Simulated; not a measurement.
Amorphous zirconia (Zr$_{24}$O$_{48}$), 72 atoms at 5.22 g/cm³, one PBE-relaxed geometry, zone centre. Methods: PBE, scalar-relativistic without spin-orbit coupling; r2SCAN, scalar-relativistic without spin-orbit coupling. Plane waves to 420 eV (r2SCAN 500 eV). At PBE the levels at the filled edge of the gap are localised (band-tail or defect states). All rungs ran without spin polarisation.

The cell was made by melting and quenching with the CHGNet potential and then relaxed with DFT. O atoms were pushed apart under 1.9 Å during the dynamics, to hinder bonds among them. The hot cell started wider than the set density and was brought back towards it in steps. It is the lowest in DFT energy of 2 quenches. It is a model cell: composition and starting density were chosen by hand, and all elements were melted together. No dispersion term was used. A short ab initio anneal came between quench and relaxation. Its density started from a set value of 4.92 and ended at 5.22 g/cm³. The simulated quench (nominally 240 K/ps over its main leg) is rapid and tends to freeze in more defects than a deposited or slowly cooled glass has. One small periodic cell is one sample of the glass; other quenches scatter about these values. The volume was free in the relaxation, at fixed shape. Stress components on the final sampling reach 2.1 GPa.

The relaxation ran on the zone centre alone. At PBE the level gap is 3.40 eV on a 2×2×2 Γ-centred mesh, and the spacing at the zone centre alone 3.51 eV.

**Question.** What zone-centre spacing does r2SCAN give, roughly?

**Answer.** 3.96 eV (+0.46 eV against PBE).

The highest filled and the lowest empty state spread over these numbers of atoms (participation numbers): PBE: 9.0 and 15.3; r2SCAN: 8.9 and 15.8.
